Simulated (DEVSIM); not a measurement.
Structure: Schottky contact on n-type In0.49Ga0.51P, at 300 K.

```csv
layer (left to right),material,thickness (μm),Nd (cm⁻³),τn (s),τp (s)
1,In0.49Ga0.51P,2.30,2.1e16,1.6e-9,1.6e-9
```

Left contact: Schottky, work function 5.17 eV, emission velocity 1.7e6 cm/s. Right contact: ohmic. Voltage is applied to the left contact. Recombination: SRH at mid-gap, Auger. Mobility is constant in doping.

Constants are typed, rounded textbook-type inputs, not results; the design itself was drawn at random and stands for no fabricated device. Values at 300 K.

| parameter | In0.49Ga0.51P |
|---|---|
| gap (eV) | 1.89 |
| affinity (eV) | 4 |
| permittivity | 11.8 |
| Nc (cm⁻³) | 9e17 |
| Nv (cm⁻³) | 1.3e19 |
| μn (cm²/Vs) | 1500 |
| μp (cm²/Vs) | 80 |
| Cn (cm⁶/s) | 3e-30 |
| Cp (cm⁶/s) | 3e-30 |

Simulated with DEVSIM: 1D drift-diffusion, Boltzmann statistics, complete ionisation; no tunnelling, impact ionisation, image-force lowering or self-heating. Metal contacts follow the ideal Schottky-Mott rule: no Fermi-level pinning, no interface dipoles.

Tabulate band edges, carrier densities and field at 1.15 V on the left contact.

Energies count from the Fermi level of the right contact; mesh points crowd at the junctions.

```
x (μm)    Ec (eV)  Ev (eV)  n (cm⁻³)  p (cm⁻³)  field (V/cm)
--------  -------  -------  --------  --------  ------------
0.000       0.020   -1.870    8.1e15     1.0e7         -6700
0.009239    0.014   -1.875    1.0e16   8200000         -5200
0.02385     0.009   -1.881    1.4e16   6300000         -3100
0.04208     0.004   -1.886    1.7e16   5200000         -1500
0.08305     0.002   -1.888    2.0e16   4300000           -40
0.1236      0.003   -1.887    2.1e16   3900000           320
0.1793      0.005   -1.885    2.1e16   3700000           420
0.3048      0.010   -1.880    2.1e16   3200000           440
0.4288      0.016   -1.874    2.1e16   2800000           440
0.6249      0.024   -1.866    2.1e16   2200000           440
0.8695      0.035   -1.855    2.1e16   1700000           440
1.323       0.055   -1.835    2.1e16   1000000           440
1.626       0.068   -1.822    2.1e16    700000           440
1.817       0.076   -1.814    2.1e16    520000           440
1.998       0.084   -1.806    2.1e16    350000           440
2.096       0.088   -1.802    2.1e16    250000           440
2.159       0.091   -1.799    2.1e16    180000           440
2.209       0.093   -1.797    2.1e16    120000           440
2.250       0.095   -1.795    2.1e16     67000           440
2.270       0.096   -1.794    2.1e16     41000           440
2.287       0.097   -1.793    2.1e16     18000           440
2.300       0.097   -1.793    2.1e16     < 1e2           440
```
